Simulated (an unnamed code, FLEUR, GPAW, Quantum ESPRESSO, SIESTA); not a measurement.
# Code comparison for MnSi (P2_13, 8 atoms in the cell)

Self-consistent single point, at a second geometry (lattice scaled by 0.98). First geometry:

```yaml
crystal:
  lattice:
    - [4.48425, 0.00000, 0.00000]
    - [0.00000, 4.48425, 0.00000]
    - [0.00000, 0.00000, 4.48425]
  atoms:
    - { symbol: Mn, position: [0.36354, 0.13646, 0.86354], spin: 4.0 }
    - { symbol: Mn, position: [0.13646, 0.86354, 0.36354], spin: 4.0 }
    - { symbol: Mn, position: [0.86354, 0.36354, 0.13646], spin: 4.0 }
    - { symbol: Mn, position: [0.63646, 0.63646, 0.63646], spin: 4.0 }
    - { symbol: Si, position: [0.65422, 0.84578, 0.15422] }
    - { symbol: Si, position: [0.84578, 0.15422, 0.65422] }
    - { symbol: Si, position: [0.15422, 0.65422, 0.84578] }
    - { symbol: Si, position: [0.34578, 0.34578, 0.34578] }
```
(The spins are starting values, not results.)

Shared settings, as the unnamed code writes them: kpoints.mp_grid.grid = 5 5 5; scf.occupations.method = fermi_dirac; scf.occupations.width = 0.05 eV. Potentials and cutoffs stand in the table.

```tsv
code	model	ΔF from the first geometry (meV/atom)	pressure (GPa)	largest force (eV/Å)	size of the net moment (μB/atom)	cutoff
GPAW	PBE, GPAW PAW datasets PBE (gpaw-data 1.0.1)	60.5	23.34	0.424	0.42	800 eV
unnamed code	PBE, PAW files	51.7	20.69	0.356	0.43	420 eV
FLEUR	PBE, all-electron FLAPW (FLEUR), scalar-relativistic valence	54.4	–	0.389	0.43	Kmax 4.2 1/bohr
SIESTA	GGA PBE, numerical atomic orbitals TZP, PseudoDojo PBE standard norm-conserving potentials (rewritten from UPF to PSML)	46.6	19.55	0.423	0.45	grid 400 Ry
Quantum ESPRESSO	PBE, SSSP 1.1.2 efficiency (PBE) pseudopotentials	52.4	20.96	0.370	0.43	50 Ry
```

Size of the force on each atom (eV/Å): Sizes of forces hide their directions.

```json
[
 {"code": "GPAW", "Mn1": "0.424", "Mn2": "0.424", "Mn3": "0.424", "Mn4": "0.424", "Si5": "0.026", "Si6": "0.026", "Si7": "0.026", "Si8": "0.026"},
 {"code": "unnamed code", "Mn1": "0.356", "Mn2": "0.356", "Mn3": "0.356", "Mn4": "0.356", "Si5": "0.003", "Si6": "0.003", "Si7": "0.003", "Si8": "0.003"},
 {"code": "FLEUR", "Mn1": "0.389", "Mn2": "0.389", "Mn3": "0.389", "Mn4": "0.389", "Si5": "0.035", "Si6": "0.035", "Si7": "0.035", "Si8": "0.035"},
 {"code": "SIESTA", "Mn1": "0.423", "Mn2": "0.423", "Mn3": "0.423", "Mn4": "0.423", "Si5": "0.077", "Si6": "0.077", "Si7": "0.077", "Si8": "0.077"},
 {"code": "Quantum ESPRESSO", "Mn1": "0.370", "Mn2": "0.370", "Mn3": "0.370", "Mn4": "0.370", "Si5": "0.002", "Si6": "0.002", "Si7": "0.002", "Si8": "0.002"}
]
```

A dash marks a value that a program does not give, or that is left out as unsure.

On the unnamed code's run: the moments shrank to a small part of their start, a low-spin state that need not be the lowest.

The spread over the programs that give each value: ΔF from the first geometry within 13.9 meV/atom; pressure within 3.79 GPa; largest force within 0.068 eV/Å; size of the net moment within 0.03 μB/atom.

SIESTA uses small atom-centred bases, whose incompleteness enters pressures, forces and empty levels differently from a plane-wave cutoff. FLEUR treats all electrons, but the usual bases taken here (sphere radii, linearisation, local orbitals, empty states) were not tested for convergence, so the values are no reference for the others. The unnamed code's pressure is given at a fixed set of plane waves, as the other plane-wave codes print theirs; with its correction for the finite basis it is 20.95 GPa (the shift of 0.26 GPa shows how far the cutoff is from converged). In the pressure, GPAW (by 2.38) and SIESTA (by 1.40) lie more than 1 GPa from the median of the plane-wave programs.

The starting cell comes from a database of computed structures (which also holds hypothetical and non-ambient phases and stackings), without a prior relaxation at this level. For this run, on top of that: lattice scaled by 0.98.

Keys are those of the unnamed code.
